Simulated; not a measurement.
## H on the (100) surface of germanium (p(2x2) alternately buckled dimers; a constructed slab, bottom: dihydride, held), one in a cell of 66 Å², started at the site 'bridge Ge-Ge (span 4.1 Å)'

The numbers are results of PBE (plane waves to 420 eV, PAW), not measurements.

Set-up: 41 atoms, 11.3 Å thick at the start with caps and adatoms under the adsorbate (thin: gaps and levels are the slab's own); mesh 3x3x1; 0.01 eV smearing; dipole correction on; 24 atoms held, the rest relaxed; no symmetry held; spin-polarised, no spin-orbit, no U, no dispersion correction. The slab shows no gap over 0.04 eV on its mesh. The starting moment vanished. At the end it is bonded to Ge. In PBE this state lies 0.03 eV over the lowest of the starts that converged ('top Ge #2').

```
Item                                                                                                                                                               Value
--------------------------------------------------------------------------------------  --------------------------------------------------------------------------------
adsorption energy against ½ H2(g)                                                                                                                               -0.17 eV
work function of the top face                                                                                                                                    4.22 eV
change of the work function                                                                                                                                     -0.32 eV
change of the step from the bottom to the top vacuum level, against the clean slab                                                                             -0.040 eV
energy released by relaxation                                                                                                                                    1.83 eV
height of the binding atom over the mean of the host atoms within 0.3 Å of the top one                                                                           1.018 Å
nearest host atoms of the binding atom                                                                                          Ge at 1.56 Å, Ge at 3.38 Å, Ge at 3.38 Å
largest move of a host atom                                                                                                                                       0.49 Å
caution                                                                                 the clean host was not checked against rearrangement in a larger or rattled cell
note                                                                                                     in the relaxation the adsorbate left its starting site by 2.1 Å
cost                                                                                                                                         around 3 core-hours (rough)
```

A negative adsorption energy means that the adsorbate is more stable on the surface than in its reference.
